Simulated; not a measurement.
Data:

End structure of the (100) surface of rock-salt TaC, Hf on half the Ta sites of the top plane, c(2x2) (bottom of the slab: a bare face, its two planes held):

```
CELL_PARAMETERS angstrom
      3.16473     3.16473     0.00000
     -3.16473     3.16473     0.00000
      0.00000     0.00000    27.50000
ATOMIC_POSITIONS crystal
  C  0.00000 0.00000 0.29629
  C  0.50000 0.50000 0.29629
  Ta 0.50000 0.00000 0.29629
  Ta 0.00000 0.50000 0.29629
  C  0.50000 0.00000 0.37767
  C  0.00000 0.50000 0.37767
  Ta 0.00000 0.00000 0.37767
  Ta 0.50000 0.50000 0.37767
  C  0.00000 0.00000 0.45898
  C  0.50000 0.50000 0.45943
  Ta 0.50000 0.00000 0.45845
  Ta 0.00000 0.50000 0.45845
  C  0.50000 0.00000 0.53925
  C  0.00000 0.50000 0.53925
  Ta 0.00000 0.00000 0.54105
  Ta 0.50000 0.50000 0.54169
  C  0.00000 0.00000 0.62240
  C  0.50000 0.50000 0.62240
  Ta 0.50000 0.00000 0.62011
  Ta 0.00000 0.50000 0.62011
  C  0.50000 0.00000 0.70502
  C  0.00000 0.50000 0.70502
  Hf 0.00000 0.00000 0.70229
  Ta 0.50000 0.50000 0.69803
```

Slab: 24 atoms, 11.2 Å thick at the start; k 9x9x1, smearing 0.1 eV, dipole-corrected; 8 atoms held, the rest relaxed; start symmetry kept, larger cells not searched; no spin, no spin-orbit, no U. It is one candidate, not shown to be the stable structure of the face.

Problem. What work function of the top face does PBE run with an electronic-structure code give?

Solution. 3.37 eV
